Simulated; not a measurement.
SnO2, alloy series

The parent structure is SnO2 in the rutile structure (space group P4_2/mnm, No. 136; a = 4.760 Å, c = 3.201 Å).

The other end (x = 1) is PbO2 in the rutile structure (space group P4_2/mnm, No. 136): 14.10 Å³/atom, gap zero.

Pb replaces a fraction x of Sn; each row is one arrangement (x, atoms in the cell, starting space group or random), fully relaxed.

Method: Kohn–Sham DFT with the r2SCAN functional, run with PAW and 500 eV plane waves, no spin-orbit coupling.

```
Pb fraction x           volume per atom (Å³/atom)
----------------------  -------------------------
0                                          12.086
0.25 (Immm, 12 atoms)                           ?
0.5 (P2_1/c, 12 atoms)                     13.025
0.5 (Cmmm, 6 atoms)                        13.057
0.5 (I4_1md, 12 atoms)                     13.030
0.75 (Pmmm, 12 atoms)                      13.574
0.75 (C2/m, 12 atoms)                      13.555
0.75 (Immm, 12 atoms)                      13.556
1                                          14.105
```

Problem. Fit V(x) = (1 − x) V(0) + x V(1) − b x(1 − x) with the ends held (b = 0 is Vegard's rule) to the rows shown and predict the withheld row.

Solution. Least squares on the printed values gives b = 0.22 Å³/atom, against 12.591 Å³/atom from the straight line alone (largest residual 0.017 Å³/atom); this predicts 12.549 Å³/atom, and the run gives 12.551 Å³/atom, 0.002 higher.

Each cell is one ordered arrangement of few atoms, which overstates ordering effects compared with a random alloy. With Pb present, leaving out spin-orbit coupling can change the band edges. No phonon test of stability was made. All final runs are without spin polarisation. Gaps under 0.05 eV, about the width of the smearing, are given as zero. A zero or small gap of PbO2, SnPbO4 and SnPb3O8 can be the functional's error rather than a property of the material.
